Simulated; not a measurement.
SbTeI (C2/m, No. 12; structure not from a measured cell) was calculated with PBE (plane waves, PAW).

Numerical settings: plane-wave cutoff 520 eV, 10×10×6 k mesh (along the axes of the cell as run), Fermi–Dirac smearing 0.01 eV, scalar-relativistic PAW data made under PBE.

Cell (relaxed with PBEsol):

```yaml
crystal:
  lattice:
    - [6.88229, -2.10296, 0.08499]
    - [6.88229, 2.10296, 0.08499]
    - [-5.84941, 0.00000, 7.05304]
  atoms:
    - { symbol: Sb, position: [0.13239, 0.13239, 0.74993] }
    - { symbol: Sb, position: [0.86761, 0.86761, 0.25007] }
    - { symbol: Te, position: [0.17478, 0.17478, 0.09666] }
    - { symbol: Te, position: [0.82522, 0.82522, 0.90334] }
    - { symbol: I, position: [0.41976, 0.41976, 0.63380] }
    - { symbol: I, position: [0.58024, 0.58024, 0.36620] }
```

Problem. What does this level give for the band gap, smallest direct gap on the k points sampled and Γ–Γ gap?

Solution. 
band gap: 0.71 eV
smallest direct gap on the k points sampled: 1.08 eV
Γ–Γ gap: 1.86 eV

Note: cell and atoms aren't relaxed at this level (largest force component 0.15 eV/Å, pressure 2.4 GPa); this cell isn't known to be the ambient phase, and symmetry holds it in the calculation.

Spin–orbit coupling is not included; with these elements it can move the gap by several tenths of an eV or more.

The computed numbers hold no vibrational or temperature effects.

Computing time: around 6 core-minutes (rough).

The program is an electronic-structure code.
